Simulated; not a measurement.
Where the default PAW files enter, the runs use the earlier of the program's two default sets.

Input:

```
CELL_PARAMETERS angstrom
      3.04757     0.00000     0.00000
      1.52378     6.14023     0.00000
      0.00000     1.38413     5.65035
ATOMIC_POSITIONS crystal
  Ga 0.34116 0.31768 0.68527
  Ga 0.65884 0.68232 0.31473
  Ga 0.90953 0.18094 0.20521
  Ga 0.09047 0.81906 0.79479
  O  0.50353 0.99294 0.74334
  O  0.49647 0.00706 0.25666
  O  0.82663 0.34674 0.43677
  O  0.17337 0.65326 0.56323
  O  0.16450 0.67100 0.10915
  O  0.83550 0.32900 0.89085
```

Space group of this cell: C2/m. The cell is taken as given; by r2SCAN its mean pressure is -1.5 GPa.

These are r2SCAN (plane waves, PAW) values and carry that method's errors.

The current runs along the normal of the first two printed vectors; no spin-orbit coupling. Scaled by the factor s: all lengths (ions clamped). Meshes 10×10×6 and 10×6 across the current in all rows.

```json
[
 {"s": "0.98", "mean pressure (GPa)": "12.7", "slowest mid-gap decay constant κ (1/Å)": "?"},
 {"s": "1.00", "mean pressure (GPa)": "-1.5", "slowest mid-gap decay constant κ (1/Å)": "0.228"},
 {"s": "1.02", "mean pressure (GPa)": "-12.2", "slowest mid-gap decay constant κ (1/Å)": "0.199"}
]
```

### Question
Take the slope of the slowest mid-gap decay constant κ against ln s from the two given rows, extrapolate to s = 0.98, and say what the run there gives.

### Answer
Slope = (0.199 − 0.228) / ln 1.02 = -1.46 1/Å. The line gives 0.228 + (-1.46) × ln 0.98 = 0.258 1/Å. The run gives 0.258 1/Å, as the line does.
